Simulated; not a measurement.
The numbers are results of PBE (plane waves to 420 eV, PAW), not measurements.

Planar average of the electrostatic potential across the slab, in eV from the Fermi level, for a constructed model of the (111) surface of fcc Ni, ferromagnetic as the bulk host, with the Fe moment started against the Ni moments, a layer of Fe in place of the second plane (bottom of the slab: a bare face, its two planes held):

(z (Å), V (eV)): (3.83, 5.06); (4.12, 5.06); (4.42, 5.06); (4.71, 5.06); (5.01, 5.05); (5.30, 5.03); (5.59, 5.00); (5.89, 4.92); (6.18, 4.76); (6.48, 4.42); (6.77, 3.67); (7.07, 2.07); (7.36, -2.28); (7.66, -11.47); (7.95, -19.25); (8.24, -19.95); (8.54, -13.11); (8.83, -3.94); (9.13, -0.24); (9.42, -3.58); (9.72, -12.67); (10.01, -19.83); (10.31, -19.70); (10.60, -12.36); (10.89, -3.38); (11.19, -0.34); (11.48, -4.44); (11.78, -13.68); (12.07, -20.14); (12.37, -18.99); (12.66, -11.03); (12.96, -2.41); (13.25, -0.06); (13.54, -4.23); (13.84, -13.50); (14.13, -20.11); (14.43, -19.16); (14.72, -11.33); (15.02, -2.82); (15.31, -0.84); (15.61, -5.75); (15.90, -14.21); (16.19, -19.27); (16.49, -18.40); (16.78, -11.90); (17.08, -3.76); (17.37, -1.04); (17.67, -5.90); (17.96, -15.09); (18.26, -20.56); (18.55, -18.08); (18.84, -9.42); (19.14, -1.00); (19.43, 2.34); (19.73, 3.69); (20.02, 4.31); (20.32, 4.60); (20.61, 4.73); (20.91, 4.80); (21.20, 4.83); (21.49, 4.84); (21.79, 4.85); (22.08, 4.85); (22.38, 4.85); (22.67, 4.85)

Model: 6-atom slab, 10.3 Å thick at the start (thin: gaps and levels are the slab's own), 17x17x1 mesh, Fermi-Dirac 0.1 eV, dipole correction, 2 atoms held, the rest relaxed; start symmetry kept, larger cells not searched; spin-polarised, ending not ferromagnetic but split: the moments of the three lowest Ni planes point one way, those of Fe and the Ni planes on either side of it the other way, with a net moment of about 2.0 μB a cell; orders that need a larger cell were not tried, no spin-orbit, no U. In PBE it lies 0.05 eV a 1x1 cell over the lowest computed structure of the same composition (a layer of Fe in place of the second plane).

The vacuum level lies 4.85 eV above the Fermi level over the top face and 5.06 eV above it under the bottom face.
